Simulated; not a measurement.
The parent structure is FeS₂ (space group Pa-3, No. 205; a = 5.403 Å; non-magnetic).

Structures relaxed with r2SCAN, PAW, 500 eV (without spin-orbit coupling).

Base:

Simulated powder pattern, Mo Kα, λ = 0.71073 Å (kinematic, ideal powder, no thermal factors, no anomalous dispersion; the 14 strongest lines at most, above 2 %, up to 2θ = 40°):

```tsv
2θ (°)	I/Imax (%)	hkl
13.08	32	(111)
15.12	80	(200)
16.91	48	(210)
18.54	41	(211)
21.44	48	(220)
25.20	100	(311)
26.34	16	(222)
27.44	17	(302)
28.49	23	(321)
33.32	11	(331)
34.21	14	(402)
35.08	9.4	(421)
37.59	13	(422)
39.97	33	(511)
```

One thing is altered: the cell is scaled by 1.0183 in all directions, atoms relaxed at fixed cell.

After the change:

Simulated powder pattern, Mo Kα, λ = 0.71073 Å (kinematic, ideal powder, no thermal factors, no anomalous dispersion; the 14 strongest lines at most, above 2 %, up to 2θ = 40°):

```csv
2θ (°),I/Imax (%),hkl
12.85,31,(111)
14.84,82,(200)
16.61,47,(210)
18.21,41,(211)
21.05,48,(220)
24.74,100,(311)
25.86,16,(222)
26.93,17,(302)
27.97,23,(321)
32.71,12,(331)
33.58,14,(402)
34.43,9.2,(421)
36.89,13,(422)
39.22,34,(511)
```

The indices refer to the base's conventional cell; one index is shown for lines that coincide.

The cells carry an imposed strain or load. Stability against distortions was not tested. Seeded moments were not kept for the base. The final runs are not spin-polarised.
